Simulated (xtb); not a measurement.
xtb 6.7.1, GFN2-xTB: Zr(NMe)(Cp)2 (C[N]=[Zr+2].c1cc[cH-]c1.c1cc[cH-]c1), 26 atoms. The geometry is a generated start, not checked to be a minimum at this level.

```yaml
method: GFN2-xTB
"--acc": 1 (default)
"--etemp (K)": 300 (default)
detailed input (--input): "none: ANC optimiser, Lindh (1995) Hessian, microcycle=20, maxdispl=1.0, hlow=0.01 (default)"
basis_functions: 71
valence_electrons: 66
```

```xyz
26

Zr     0.1050    -0.0540    -0.0714
N      1.4584    -0.7863    -1.0994
C      2.4843    -1.3724    -1.8749
H      3.4849    -1.0228    -1.5551
H      2.4770    -2.4769    -1.7924
H      2.3741    -1.1207    -2.9469
C     -0.3112     1.7070     1.7305
C     -0.4069     2.3570     0.4850
C      0.8639     2.3013    -0.1400
C      1.7454     1.6179     0.7334
C      1.0069     1.2146     1.8739
H     -1.0780     1.6898     2.4960
H     -1.2550     2.9380     0.1356
H      1.1556     2.8257    -1.0455
H      2.8130     1.4973     0.5884
H      1.4302     0.7832     2.7782
C     -1.8943    -1.0073     1.1561
C     -1.2022    -2.0733     0.5287
C     -1.3322    -1.9082    -0.8724
C     -2.0541    -0.7120    -1.1070
C     -2.4250    -0.1769     0.1505
H     -2.1053    -0.9324     2.2177
H     -0.8065    -2.9545     1.0257
H     -1.0022    -2.6122    -1.6277
H     -2.4220    -0.3759    -2.0739
H     -3.1037     0.6541     0.3069
```

Charge 0 and multiplicity 1 are set for this test and not shown to be the ground state.

The structure is relaxed from this start with --opt LEVEL for the levels crude, sloppy, loose, lax, normal, tight, vtight, extreme, once each. Up to the end of the extreme run atoms move by at most 0.53 Å along an axis.

Question: Choose the cheapest level whose final energy lies within 20 meV of that of extreme.

Answer: normal: 29 cycles against 44, ending 0.58 meV above.

```json
[
 {"level": "crude", "cycles": "1", "energy above the extreme run (meV)": "32", "gradient norm (eV/Å)": "0.092"},
 {"level": "sloppy", "cycles": "1", "energy above the extreme run (meV)": "32", "gradient norm (eV/Å)": "0.092"},
 {"level": "loose", "cycles": "1", "energy above the extreme run (meV)": "32", "gradient norm (eV/Å)": "0.092"},
 {"level": "lax", "cycles": "1", "energy above the extreme run (meV)": "32", "gradient norm (eV/Å)": "0.092"},
 {"level": "normal", "cycles": "29", "energy above the extreme run (meV)": "0.58", "gradient norm (eV/Å)": "0.035"},
 {"level": "tight", "cycles": "35", "energy above the extreme run (meV)": "0.071", "gradient norm (eV/Å)": "0.013"},
 {"level": "vtight", "cycles": "44", "energy above the extreme run (meV)": "under 0.01", "gradient norm (eV/Å)": "0.0015"},
 {"level": "extreme", "cycles": "44", "energy above the extreme run (meV)": "—", "gradient norm (eV/Å)": "0.0015"}
]
```
